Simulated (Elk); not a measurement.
A working Elk input for RuAl (P1, 2 atoms in the cell) (DFT, revPBE, all-electron FP-LAPW, Elk's shipped species files, default APW+lo basis):

```
tasks
  0

xctype
  21

stype
  1

swidth
  0.00999582

maxscl
  100

scale
  5.650281113

avec
    1.0000000000    0.0000000000    0.0000000000
    0.0000000000    1.0000000000    0.0000000000
    0.0000000000    0.0000000000    1.0000000000

sppath
  './'

atoms
  2
  'Al.in'
  1
  0.5088290000  0.4775430000  0.5071430000    0.0 0.0 0.0
  'Ru.in'
  1
  -0.0088290000  0.0224570000  -0.0071430000    0.0 0.0 0.0

ngridk
  5 5 5
```

The run converged in 16 iterations: total energy -129937.4208 eV; Fermi level (on the code's own zero) 10.35 eV. Each of these slips is then made, one at a time, in a fresh directory and with an Elk build that lacks Libxc:

(1)
```diff
-  0
+  10
+
+wplot
+  200 100 1
+  -0.5 0.4
+
```

(2)
```diff
-ngridk
-  5 5 5
+ngridk 5 5 5
```

(3)
```diff
-  21
+  100 497 498
```

Task: How does each altered input end?

Result: 
(1) A non-self-consistent run without a saved density. The program stopped before any SCF iteration, with the message: Error(readstate): error opening STATE.OUT.

(2) A value typed on the line of its block name. The program stopped with an error.
```
At line 515 of file readinput.f90
Fortran runtime error: End of file

Error termination. Backtrace:
	at ../../../libgfortran/io/list_read.c:2554

┌─────────────────────────────────┐
│ Elk code version 10.2.4 started │
└─────────────────────────────────┘
```

(3) A functional that needs a library missing from this build. The program stopped before any SCF iteration, with the message: Error(libxcifc): libxc not or improperly installed.

The starting cell has typed, rounded lattice constants, without a prior relaxation at this level. Its atoms were displaced at random from the sites of space group no. 221. Spin polarisation is off. Values depend on the basis (sphere radii, cutoffs, local orbitals), which need not be converged. Without a gap this mesh is coarse (it stands for a supercell whose shortest vector is 15 Å).

Left out of this page: 4 runs of the series outside the window shown, repeating another row's setting, or not comparable.
